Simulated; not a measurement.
Surface energy of the (0001) surface of WC-type WN in its 1x1 cell (cut with top plane N, bottom plane W), outermost plane spacing 1.45 Å in the ideal cut, worked from total energies, which count from the potentials' own zero.

These are RPBE, at the PBE geometry (plane waves to 420 eV, PAW) values and carry that method's errors.

Slab: 8 atoms, N4W4, 10.2 Å thick at the start (thin: gaps and levels are the slab's own); k 15x15x1, smearing 0.1 eV, dipole-corrected; single point; on the structure that PBE left under its start's symmetry; no spin, no spin-orbit, no U.

| quantity | value |
|---|---|
| slab, N4W4 | -43131.4172 eV |
| bulk cell, NW, on the slab's in-plane mesh | -10783.0933 eV |
| area of one face | 7.124 Å² |

### Question
What surface energy follows, as the mean over the slab's two faces?

### Answer
the slab holds N = 4 bulk cells, so E(slab) − N·E(bulk) = 0.956 eV. Divided by 2A = 14.25 Å² this is 67.1 meV/Å², and with 1 eV/Å² = 16.02 J/m², γ = 1.07 J/m².
